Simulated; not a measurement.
# CdIn2Te4: transverse stress against strain

CdIn2Te4 (I-4, 34.475 Å³/atom and stress up to 0.01 GPa in the relaxed cell, c along z) under a strain ε along c (axis z), the other axes held. PBEsol in a plane-wave DFT program (PAW, default set), 420 eV, 8×8×8 Γ-centred mesh, Fermi-Dirac smearing 0.05 eV; ions are relaxed, or left where forces stay under 0.02 eV/Å, within the symmetry of each cell. Stress is positive for a compressed cell.

Here s stands for strain and y for stress xx.

| strain (%) | stress xx (GPa) |
|---|---|
| -1.50 | 0.34 |
| -0.75 | 0.16 |
| 0.00 | 0.00 |
| 0.75 | -0.15 |
| 1.50 | -0.30 |
| 3.00 | ? |

**Question.** Using a straight line, estimate the missing y at s = 3.00 from the other rows, showing the fit.

**Answer.** Means: s 0, y 0.010. About the means, the sum of products is -1.1925 and the sum of squares of s is 5.6250; the slope is their ratio. Least squares gives y = 0.010 - 0.2120·s. Residuals (row less fit): 0.012, -0.009, -0.010, -0.001, 0.008; standard error 0.011 (degrees of freedom: 3). The slope gives the elastic constant C13 = 21.2 ± 0.5 GPa (± standard error of the fit, which holds the terms cut off). At the withheld row, y = 0.010 - 0.2120 × 3.00 = -0.626 GPa. The calculation gives -0.55 GPa, 0.076 GPa above the prediction (8.5 % of the range of y in the table). The row lies outside the fitted rows, so this is an extrapolation. From the scatter of the fitted rows alone, a prediction at this place has a standard error of 0.019 GPa, so the miss is 4.0 times that.

A polynomial of degree 2 through the 8 other runs of the series gives -0.55 there, so most of the miss is curvature that the fit leaves out. The start is a measured cell from the literature; how it stands against other phases or cation orders wasn't checked. Spin-orbit coupling is left out, which can shift these values for the heavy elements here. Rows are the converged runs of the series near zero and its far end; series whose fitted rows scatter by over a few per cent of the range, as at a crossing or softening among them, aren't shown in this form, nor equations of state whose B0' disagrees with the runs' pressures. Most that stay on the fit to the last digits aren't either.
